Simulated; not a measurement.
Consider MgS in the rock salt structure (space group Fm-3m, No. 225).

```yaml
crystal:
  lattice:
    - [0.00000, 2.61484, 2.61484]
    - [2.61484, 0.00000, 2.61484]
    - [2.61484, 2.61484, 0.00000]
  atoms:
    - { symbol: Mg, position: [0.00000, 0.00000, 0.00000] }
    - { symbol: S, position: [0.50000, 0.50000, 0.50000] }
```

The values are results of PBE (PAW; 420 eV plane waves; spin-orbit coupling left out), not measurements.

Before the change:

- Lattice parameter a: 5.230 Å
- Smallest direct gap: 3.60 eV

Perturbation: a hydrostatic pressure of 4.5 GPa.

Question: Estimate the mean deformation potential ΔEg/Δln V of the fundamental gap, which is indirect (Γ to X), over this pressure step.

Answer: The mean deformation potential ΔEg/Δln V of the indirect gap comes out as -2.1 eV.

Question: How does this affect the lattice parameter a?

Answer: The lattice parameter a decreases by 0.094 Å, from 5.230 Å to 5.136 Å.

Question: What happens to the smallest direct gap?

Answer: The smallest direct gap rises by 0.44 eV to 4.04 eV.

Load acts through the strain it causes; cell and atoms are relaxed under it. Stability against distortions was not tested.
